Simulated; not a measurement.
OH on the 1x1 (100) surface of fcc Cu, one in a 2x2 cell, energies for each (26.4 Å²). Energies are against H2O(g) − ½ H2(g), without zero-point or thermal terms; each row is named by its start.

Computed with PBE (plane waves to 420 eV, PAW).

**Question.** Which site binds most strongly?
A. hollow Cu-Cu-Cu-Cu over Cu at depth 1.8 Å
B. bridge Cu-Cu (span 2.6 Å)

**Answer.** B, bridge Cu-Cu (span 2.6 Å). Adsorption energies: bridge Cu-Cu (span 2.6 Å) 0.01 eV; hollow Cu-Cu-Cu-Cu over Cu at depth 1.8 Å 0.05 eV.
